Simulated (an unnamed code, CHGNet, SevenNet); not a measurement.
# How well does each level of theory give the elastic constant C44 of A15 Nb3Sn (cubic form, which distorts at low temperature)?

Reference value: 39.6 GPa (measured, 300 K, not corrected to a static lattice; as tabulated in Lu and Klein (1997), arXiv:cond-mat/9704251).

```csv
level (code),value (GPa),cell (Å³/atom),difference (%)
CHGNet 0.3.0,13.0,18.95,-67
CHGNet-r²SCAN,12.6,18.85,-68
SevenNet-0,48.2,18.95,+22
PBEsol (unnamed code),33.9,18.18,-14.4
```

The reference is not for a static lattice or low temperature, so close values are not ranked against it. Off by more than 25 %, or 35 % on the side where a correction would as a rule narrow the miss (bounds picked here): CHGNet-r²SCAN (-68 %), CHGNet 0.3.0 (-67 %).

The reference isn't brought to a static lattice, while the calculations are for one, so the differences are not the levels' errors alone. A static lattice is as a rule stiffer than a warm one, but A15 Nb3Sn is an exception: its shear constants, C44 among them, soften on cooling from room temperature, so the usual correction can have the wrong sign here.  PBEsol: symmetry holds this phase in the static calculation, where it need not be a minimum. Each level is taken at its own relaxed cell. The unnamed code's density-functional and Hartree–Fock values are scalar-relativistic unless marked +SOC, with PAW data made under PBE.

Machine-learned potentials (CHGNet 0.3.0, CHGNet-r²SCAN, SevenNet-0) are trained on DFT data: a solid inside that data is no test of them.

Differences are worked out from the printed values.

The unnamed code is a first-principles code.
